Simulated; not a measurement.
**AlAs: response to strain**

Base system: AlAs in the zinc blende structure (space group F-43m, No. 216).

```xyz
2
Lattice="0.0000 2.8641 2.8641 2.8641 0.0000 2.8641 2.8641 2.8641 0.0000" Properties=species:S:1:pos:R:3 pbc="T T T"
As     4.2961     4.2961     4.2961
Al     0.0000     0.0000     0.0000
```

Cartesian axes are those of the cell as printed.

Strains are applied to the cell and any free atomic positions relax; under biaxial strain the out-of-plane vector relaxes too; under stress the whole cell relaxes.

Calculations: PBE, no spin-orbit coupling, earlier PAW set.

Candidates:
(a) strain tensor (xx, yy, zz, yz, xz, xy) = (+2.45, −0.88, −0.45, +0.47, +0.14, +0.77) %
(b) uniaxial stress, 3 GPa tension along z
(c) biaxial strain +1.20 %, plane normal [001], relaxed out of plane
(d) isotropic strain +1.63 %

Notes on the quantities. energy relative to the base: free energy F.

### Question
Order them by energy relative to the base, highest first.

### Answer
(d) isotropic strain +1.63 % (+11 meV/atom), (b) uniaxial stress, 3 GPa tension along z (+8.2 meV/atom), (a) strain tensor (xx, yy, zz, yz, xz, xy) = (+2.45, −0.88, −0.45, +0.47, +0.14, +0.77) % (+4.5 meV/atom), (c) biaxial strain +1.20 %, plane normal [001], relaxed out of plane (+2.2 meV/atom)

Beyond what the load breaks, stability against distortions was not tested.
